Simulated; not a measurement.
LiAlO2 (R-3m, No. 166, 4 atoms in the cell; start mp-8001; another space group than a measured phase of this formula) was calculated with PBE (PAW).

Run with plane-wave cutoff 500 eV, 16×16×16 k mesh, Fermi–Dirac smearing 0.05 eV, scalar-relativistic PAW data made under PBE.

Cell (relaxed at this level):

```
AlLiO2
1.0
    1.41282     0.81569     4.78379
   -1.41282     0.81569     4.78379
    0.00000    -1.63139     4.78379
Li Al O
1 1 2
Direct
  0.00000   0.00000   0.00000
  0.50000   0.50000   0.50000
  0.23836   0.23836   0.23836
  0.76164   0.76164   0.76164
```

Q: Estimate the band gap that the calculation returns.

A: 
band gap: 6.17 eV (on the SCF k mesh)

Note: the relaxation could not lower the start's symmetry, so the cell can be a saddle point above a distorted one.

The computed numbers hold no vibrational or temperature effects.

A start named mp-… is a Materials Project structure, which need not be a measured phase.
